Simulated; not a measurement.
Base system: RbBr in the rock salt structure (space group Fm-3m, No. 225).

```
CELL_PARAMETERS angstrom
      0.00000     3.50886     3.50886
      3.50886     0.00000     3.50886
      3.50886     3.50886     0.00000
ATOMIC_POSITIONS crystal
  Rb 0.00000 0.00000 0.00000
  Br 0.50000 0.50000 0.50000
```

Cartesian axes are those of the cell as printed.

Computed with PBE (PAW; 420 eV plane waves; scalar-relativistic without spin-orbit coupling).

Strains are applied to the cell and any free atomic positions relax; under biaxial strain the out-of-plane vector relaxes too.

One change was made to it. Results:

```json
[
 {"quantity": "valence-band top at Γ (three highest levels, from the VBM)", "base": "0.00, 0.00, 0.00 eV", "after": "0.00, 0.00, -0.02 eV"},
 {"quantity": "band gap", "base": "4.19 eV", "after": "4.26 eV"},
 {"quantity": "pressure (mean of the normal stresses, compression positive)", "base": "0.00 GPa", "after": "0.47 GPa"},
 {"quantity": "shortest interatomic distance", "base": "3.509 Å", "after": "3.439 Å"}
]
```

Question: Name the change that was made.
(A) biaxial strain +2.00 %, plane normal [001], relaxed out of plane
(B) biaxial strain −1.00 %, plane normal [001], relaxed out of plane
(C) biaxial strain −2.00 %, plane normal [001], relaxed out of plane

Answer: C, biaxial strain −2.00 %, plane normal [001], relaxed out of plane. For comparison, the valence-band top at Γ in the other runs: biaxial strain −1.00 %, plane normal [001], relaxed out of plane gives 0.00, 0.00, -0.01 eV; biaxial strain +2.00 %, plane normal [001], relaxed out of plane gives 0.00, -0.02, -0.02 eV.

Whether these cells are dynamically stable was not tested.
